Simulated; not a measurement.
Given:

```yaml
crystal:
  lattice:
    - [0.00000, 2.12006, 2.12006]
    - [2.12006, 0.00000, 2.12006]
    - [2.12006, 2.12006, 0.00000]
  atoms:
    - { symbol: C, position: [0.00000, 0.00000, 0.00000] }
    - { symbol: Ti, position: [0.50000, 0.50000, 0.50000] }
```

No spin polarisation.

Level of theory: PBEsol/PAW, no SOC. Settings: 23×23×23 k-points, 0.1 eV Fermi–Dirac smearing.

Task: Predict the space group, band gap and pressure.

Result: 
* **Space group**: Fm-3m (No. 225)
* **Band gap**: zero
* **Pressure**: 10.8 GPa

No symmetry-breaking start was tried, so stability is untested. No spin polarisation for TiC.
